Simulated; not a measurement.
Subject: the formation energy of AlIr (CsCl type, Pm-3m) from the elements. Reaction: Ir (fcc) + Al (fcc) → AlIr (CsCl type). The sign is products less reactants. The value is per atom of the solid.

AlIr (CsCl type, Pm-3m), 2 atoms in the cell; this is a cell whose start was taken from, or built on, an entry of a structure database, and that this text hasn't matched to a measured one; spin state with PBE: run without spin, k-point mesh 16×16×16 on the run's own vectors.
```xyz
2
Lattice="3.0156 0.0000 0.0000 0.0000 3.0156 0.0000 0.0000 0.0000 3.0156" Properties=species:S:1:pos:R:3 pbc="T T T"
Al     0.0000     0.0000     0.0000
Ir     1.5078     1.5078     1.5078
```

Ir (fcc, Fm-3m), 1 atom in the cell; spin state with PBE: run without spin, k-point mesh 26×26×26 on the run's own vectors. Conventional cell: a = b = c = 3.871 Å, α = β = γ = 90.00°.

Al (fcc, Fm-3m), 1 atom in the cell, k-point mesh 26×26×26 on the run's own vectors. Conventional cell: a = b = c = 4.041 Å, α = β = γ = 90.00°.

Plane-wave PAW calculations with the program, its PAW set soft_1, cutoff 420 eV. The structures are at rest with PBE. Neutral cells; Fermi-Dirac smearing of at most 0.10 eV in the solids, energies taken to zero width. A dispersion term (D3(BJ), or D4 for r2SCAN) was computed beside these levels and is taken off wherever the name lacks it. Space groups of crystals are read within 0.01 Å. Static lattices, no vibrational contributions. The runs are scalar-relativistic, without spin-orbit coupling.

Q: What is the computed value (PBE)?

A: -0.93 eV/atom, for Ir (fcc) + Al (fcc) → AlIr (CsCl type).
